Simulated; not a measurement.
Structure of liquid or glassy (it is in mid-quench) Ga$_{40}$O$_{60}$ (periodic cell): The frame is taken from the quench, at a set temperature of 1080 K (mean kinetic temperature of the ramp that ends there 1405 K), run with the CHGNet potential and a short-range wall. O atoms were pushed apart under 1.9 Å during the dynamics, to hinder bonds among them. The volume is set by the preparation, not predicted. It is a model cell: composition and starting density were chosen by hand, and all elements were melted together. The stretch lasted under a few ps.

```xyz
100
Lattice="10.6955 0.0000 0.0000 0.0000 10.6955 0.0000 0.0000 0.0000 10.6955" Properties=species:S:1:pos:R:3 pbc="T T T"
Ga     2.2979     5.0344    10.3980
Ga     5.3638    10.5955     1.6857
Ga     9.0981     8.5631     7.8859
Ga     9.8879     4.8501     0.5519
Ga     8.7519     0.2099     9.6836
Ga     3.3253     8.0810     6.2188
Ga     2.9021     9.5524     3.7199
Ga     8.8597     5.2394     4.1386
Ga     6.2785     8.0180     4.9443
Ga     7.0757     5.9883     6.8831
Ga    10.4604     8.6771     5.0463
Ga     8.1234     1.8093     1.3940
Ga    10.6570     0.4831     6.9167
Ga     2.1500     7.8876     1.2388
Ga     5.1549    10.6345     5.0099
Ga     7.1056     1.0117     6.6421
Ga     8.1365    10.2911     3.3047
Ga     1.2012     5.6944     5.0268
Ga     2.3897     1.5515     1.6181
Ga     0.2105    10.1778     1.9567
Ga     4.1161     2.4502    10.2217
Ga     1.2465     4.1764     2.7108
Ga     0.0721     2.4699     9.6157
Ga     5.2168     3.1053     7.1090
Ga     3.5862     0.4188     7.4838
Ga     4.2433     5.3752     4.5345
Ga     6.5823     6.3548    10.0174
Ga    10.1592     5.1474     8.1986
Ga     9.9897     7.6736    10.5739
Ga     2.3244     2.2475     5.1160
Ga     5.9022     4.1660     1.2798
Ga     1.0555    10.3409     9.4949
Ga     7.6614     3.4893     9.3374
Ga     7.7794     7.2926     1.9864
Ga     9.5804     2.3507     4.5627
Ga     3.6090     7.4378     9.2744
Ga     4.9496     7.4956     2.1756
Ga     6.3387     3.4411     4.0260
Ga     2.2667     4.7129     7.4953
Ga     6.0339     9.0458     8.0570
O      2.4602     4.9185     3.9374
O     10.1134     9.1660     9.2509
O      4.4770     8.8680     4.9715
O      9.2066     1.2717     3.1341
O      0.6384     1.7900     5.5830
O      5.4139     7.7242     9.2655
O      2.2587     8.7948    10.1454
O      9.9441     9.5146     3.3823
O      5.4065    10.6528     7.0172
O      9.0393     6.8717     8.1067
O     10.5559     3.0894     0.6774
O      1.7696     8.9523     5.2366
O      7.1921     3.2567     2.2978
O      8.0405     7.4997     0.2580
O      1.8831    10.4886     2.6595
O      3.5261     0.7867     5.4919
O      9.6218     9.4882     6.4493
O      8.1754     3.6629     4.7193
O      6.8530     2.7685     7.8764
O      4.2201     1.8403     8.2783
O      2.8616     3.4248     0.4526
O      0.6446     5.4530     6.8234
O      7.3758     8.6056     3.0015
O      8.9158     1.4181     6.3104
O     10.2428     0.8818     8.6792
O      4.0447     1.1580     0.8339
O      8.2093     1.9060    10.3052
O      9.2742    10.5707     0.8058
O      5.4945     6.9205     3.6919
O      3.3663     5.7010     8.6923
O      9.3838     3.5824     8.1790
O      4.4659     0.0491     3.3612
O      8.0285     4.7567    10.5676
O      3.4012     6.6220     0.3517
O     10.4981     4.4155     3.9635
O      6.3738     7.7242     6.9061
O      5.5921     3.7449    10.2154
O      3.5968     8.8311     7.8306
O      1.3241     0.9457     0.0532
O      5.4385     4.5851     5.9621
O      2.8629     3.3876     6.5223
O      7.7013     9.8566     8.5729
O     10.6381     5.8552     9.9157
O      4.9353     8.9220     1.1048
O      2.2189     2.5434     3.1545
O      3.0611     7.9883     2.7494
O      6.9646     0.3686     1.8770
O      5.9368     2.0051     5.3913
O      7.8314     6.7240     5.1271
O      1.4179     5.4798     1.2696
O     10.5793     6.8988     4.6173
O      8.9705     5.8225     2.2400
O      3.1898     6.3237     5.8773
O      6.0204     6.0745     1.2808
O      1.2445     3.8746     9.0067
O      1.7008     0.2401     7.7791
O      6.7239     5.3348     8.4894
O      6.9714    10.0960     4.9302
O      5.0577     4.3801     3.1274
O      0.2030     8.3269     1.2963
```

These are PBE, scalar-relativistic without spin-orbit coupling (plane waves to 420 eV, PAW) values and carry that method's errors. Sampling: the zone centre alone; Fermi-Dirac width 0.1 eV; no spin polarisation.

Question: What static pressure (without the ions' kinetic part) does the frame have on this sampling and cutoff?

Answer: 1.11 GPa

Question: Give the DFT forces beside those of the CHGNet potential, and the mean absolute difference of the components.

Answer: 
| atom | Fx | Fy | Fz | Fx CHGNet | Fy CHGNet | Fz CHGNet |
|---|---|---|---|---|---|---|
| Ga1 | 0.55 | 0.06 | -0.03 | 0.49 | 0.05 | -0.09 |
| Ga2 | -4.81 | -1.34 | 0.03 | -4.36 | -1.27 | -0.09 |
| Ga3 | -0.84 | 0.68 | -0.41 | -1.15 | 0.77 | -0.34 |
| Ga4 | -1.62 | -0.34 | 1.87 | -1.18 | -0.51 | 1.69 |
| Ga5 | 0.67 | -0.83 | 1.79 | 0.60 | -0.78 | 1.57 |
| Ga6 | -1.50 | 0.95 | -0.92 | -1.48 | 0.88 | -0.76 |
| Ga7 | 1.38 | -0.82 | 2.21 | 1.21 | -0.64 | 2.05 |
| Ga8 | 0.27 | 3.58 | -1.33 | 0.27 | 3.20 | -0.90 |
| Ga9 | 1.90 | 0.78 | -0.48 | 1.62 | 0.48 | -0.47 |
| Ga10 | 0.44 | 0.64 | -1.29 | 0.44 | 0.53 | -1.25 |
| Ga11 | 2.07 | -0.96 | -2.17 | 1.84 | -0.77 | -2.02 |
| Ga12 | 0.94 | -0.81 | 2.56 | 0.88 | -0.78 | 2.28 |
| Ga13 | -0.38 | 1.51 | -2.24 | -0.36 | 1.28 | -1.99 |
| Ga14 | -0.70 | -0.76 | -3.04 | -0.75 | -0.75 | -2.74 |
| Ga15 | 0.52 | 1.97 | 0.19 | 0.36 | 1.81 | 0.36 |
| Ga16 | 1.15 | 1.47 | -0.60 | 1.08 | 1.64 | -0.33 |
| Ga17 | 0.20 | -0.32 | 0.14 | 0.35 | -0.34 | 0.00 |
| Ga18 | -0.76 | 1.46 | 0.50 | -0.53 | 1.14 | 0.40 |
| Ga19 | 0.12 | -0.97 | -0.83 | -0.01 | -0.71 | -0.66 |
| Ga20 | -2.14 | -0.50 | -1.20 | -1.85 | -0.64 | -1.03 |
| Ga21 | 0.86 | 0.74 | -1.40 | 0.87 | 0.71 | -1.43 |
| Ga22 | 0.87 | 0.63 | -1.56 | 0.67 | 0.45 | -1.30 |
| Ga23 | 0.71 | 1.17 | -0.02 | 0.60 | 0.99 | -0.16 |
| Ga24 | -0.50 | -0.07 | -1.11 | -0.52 | -0.17 | -0.76 |
| Ga25 | -2.33 | -2.02 | -2.22 | -2.04 | -1.88 | -2.06 |
| Ga26 | 0.06 | 0.70 | 0.32 | 0.35 | 0.62 | 0.12 |
| Ga27 | 1.11 | 0.63 | 1.16 | 0.82 | 0.50 | 0.91 |
| Ga28 | -0.05 | 2.09 | 0.29 | -0.30 | 1.72 | 0.13 |
| Ga29 | -1.05 | -0.10 | -1.30 | -1.04 | -0.10 | -1.01 |
| Ga30 | 1.17 | -0.70 | -0.10 | 1.32 | -0.70 | -0.09 |
| Ga31 | 0.36 | 1.33 | 0.81 | 0.34 | 1.19 | 0.70 |
| Ga32 | 1.73 | -2.41 | -0.02 | 1.47 | -2.05 | -0.12 |
| Ga33 | 0.02 | 0.56 | -1.47 | -0.08 | 0.60 | -1.40 |
| Ga34 | 1.13 | -3.02 | -0.11 | 0.91 | -2.58 | 0.13 |
| Ga35 | 0.31 | -0.21 | 2.25 | 0.04 | -0.15 | 2.13 |
| Ga36 | -1.13 | 1.96 | 1.44 | -0.89 | 1.81 | 1.33 |
| Ga37 | -2.17 | 0.71 | -3.04 | -1.99 | 0.33 | -2.56 |
| Ga38 | 1.14 | -1.53 | 2.11 | 0.94 | -1.26 | 1.91 |
| Ga39 | -0.34 | 1.04 | 1.25 | -0.36 | 1.00 | 1.12 |
| Ga40 | -1.51 | 0.51 | 0.89 | -1.15 | 0.60 | 0.90 |
| O41 | 0.07 | 0.48 | 0.55 | 0.02 | 0.58 | 0.62 |
| O42 | 1.51 | -0.40 | 2.02 | 1.68 | -0.35 | 1.98 |
| O43 | 0.04 | -0.71 | 1.05 | 0.23 | -0.81 | 1.08 |
| O44 | -0.74 | 0.63 | -0.86 | -0.80 | 0.71 | -0.54 |
| O45 | -2.07 | -0.39 | -0.49 | -2.01 | -0.40 | -0.40 |
| O46 | 1.84 | 0.21 | 0.95 | 1.83 | 0.20 | 0.91 |
| O47 | -0.74 | 0.21 | 0.07 | -0.76 | 0.21 | 0.08 |
| O48 | -0.87 | -0.10 | 2.16 | -0.82 | 0.05 | 2.14 |
| O49 | 2.15 | -1.33 | 1.32 | 2.05 | -1.22 | 0.97 |
| O50 | -0.69 | -2.85 | -0.62 | -0.48 | -2.80 | -0.66 |
| O51 | -1.10 | 0.78 | 0.60 | -1.15 | 0.91 | 0.46 |
| O52 | 0.14 | 0.12 | -0.03 | 0.12 | 0.00 | 0.07 |
| O53 | -0.13 | -0.94 | -1.08 | -0.09 | -0.90 | -1.18 |
| O54 | 1.31 | 0.69 | -2.98 | 1.14 | 0.60 | -2.92 |
| O55 | -2.04 | 2.62 | -2.81 | -1.95 | 2.58 | -2.71 |
| O56 | -2.06 | 0.73 | 1.75 | -2.11 | 0.76 | 1.72 |
| O57 | 1.30 | 1.12 | -0.67 | 1.33 | 1.00 | -0.62 |
| O58 | -1.06 | -0.01 | 0.38 | -0.85 | -0.26 | 0.19 |
| O59 | -0.71 | -2.13 | -1.32 | -0.92 | -2.35 | -1.29 |
| O60 | 0.61 | 2.88 | 3.00 | 0.63 | 2.89 | 2.89 |
| O61 | 0.62 | -0.95 | 0.12 | 0.74 | -1.05 | 0.08 |
| O62 | 1.32 | -0.11 | -0.27 | 1.50 | -0.18 | -0.20 |
| O63 | -1.08 | 0.39 | 1.26 | -0.90 | 0.56 | 1.11 |
| O64 | 0.00 | -0.64 | -0.75 | 0.15 | -0.62 | -1.12 |
| O65 | -0.65 | 0.84 | 1.53 | -0.61 | 0.80 | 1.47 |
| O66 | 1.53 | -0.95 | 0.12 | 1.19 | -0.81 | 0.20 |
| O67 | -0.72 | 0.20 | -1.43 | -0.71 | 0.29 | -1.33 |
| O68 | 0.91 | 0.48 | 0.30 | 0.86 | 0.69 | 0.05 |
| O69 | -0.23 | -2.64 | 3.19 | -0.51 | -2.35 | 2.91 |
| O70 | -1.74 | -1.67 | -0.46 | -1.67 | -1.58 | -0.51 |
| O71 | -0.79 | -1.35 | 1.70 | -0.51 | -1.12 | 1.94 |
| O72 | -0.41 | 0.06 | -2.57 | -0.29 | 0.10 | -2.61 |
| O73 | 0.78 | 0.26 | 1.19 | 0.98 | 0.35 | 1.10 |
| O74 | -0.43 | 0.26 | -0.07 | -0.38 | 0.33 | -0.17 |
| O75 | 2.07 | -2.28 | 0.14 | 1.88 | -2.05 | 0.10 |
| O76 | -0.08 | 0.31 | -2.41 | -0.11 | 0.23 | -2.29 |
| O77 | -0.84 | -1.54 | 0.81 | -0.86 | -1.68 | 0.94 |
| O78 | 0.47 | 0.49 | 0.11 | 0.45 | 0.38 | 0.03 |
| O79 | -0.37 | 0.81 | 0.72 | -0.50 | 0.51 | 0.66 |
| O80 | 0.62 | 1.04 | -0.83 | 0.56 | 1.16 | -0.75 |
| O81 | 1.46 | -1.18 | -1.54 | 1.35 | -0.91 | -1.51 |
| O82 | -0.73 | -0.25 | -0.90 | -0.67 | -0.36 | -0.75 |
| O83 | -0.01 | 2.46 | 0.15 | -0.21 | 2.27 | 0.13 |
| O84 | 0.68 | 0.72 | -0.48 | 0.76 | 0.94 | -0.47 |
| O85 | -0.98 | 0.28 | 0.12 | -0.86 | 0.19 | 0.19 |
| O86 | 0.37 | -0.90 | 0.72 | 0.27 | -0.94 | 0.72 |
| O87 | 3.40 | 1.72 | 0.70 | 3.25 | 1.58 | 0.83 |
| O88 | 0.05 | 0.15 | -0.19 | 0.18 | 0.11 | -0.12 |
| O89 | 0.02 | -2.32 | 0.90 | -0.10 | -2.06 | 0.98 |
| O90 | -2.31 | -0.91 | 2.26 | -2.47 | -0.71 | 2.09 |
| O91 | -0.38 | 0.06 | 0.06 | -0.37 | 0.13 | 0.01 |
| O92 | -0.34 | 0.01 | 0.72 | -0.18 | -0.02 | 0.48 |
| O93 | -0.51 | -0.72 | -0.14 | -0.61 | -0.76 | -0.23 |
| O94 | 0.55 | 0.86 | -1.37 | 0.70 | 0.66 | -1.33 |
| O95 | 0.82 | 0.31 | -0.24 | 0.91 | 0.40 | -0.25 |
| O96 | 0.31 | -0.50 | 0.35 | 0.23 | -0.50 | 0.21 |
| O97 | -0.16 | -0.65 | -0.15 | -0.05 | -0.37 | -0.20 |
| O98 | 0.69 | 0.10 | 0.50 | 0.58 | 0.11 | 0.43 |
| O99 | -0.20 | -1.00 | 0.03 | -0.28 | -0.99 | 0.22 |
| O100 | 1.71 | -0.31 | 0.23 | 1.81 | -0.42 | 0.02 |
(forces in eV/Å)
Mean absolute difference 0.131 eV/Å against an r.m.s. DFT component of 1.27 eV/Å.
